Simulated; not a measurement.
System: interstitial Cu in spinel MgAl2O4 (charge state +1). Computed with PBE, PAW (plane waves to 420 eV).

56-site cell at the relaxed PBE lattice, the Γ point alone, smearing 0.01 eV, spin-restricted, no finite-size correction. Static, classical nuclei. The charge state is imposed; whether it is stable for some Fermi level was not computed. Sites that were not tried may lie lower.

Barriers: single points on a 2×2×2 k-point mesh shifted by half a step at the bands' geometries.

The step: several atoms move together, Cu the farthest; the atom moves 1.10 Å along (0.00, -0.10, 0.10) of the unit cell; the moving atom starts with neighbours Al at 2.24; 2 O at 1.82 Å and ends with Al at 2.24; 2 O at 1.82 Å.

Q: Predict the migration barrier of this step from PBE, PAW.

A: 0.17 eV, the same both ways. At the saddle the moving atom has neighbours 2 Al at 2.33; Mg at 2.23; 2 O at 1.90, O at 1.92, O at 2.26 Å. The saddle point's order was not checked, and it lies on a symmetry element of the cell, where a band can be held.
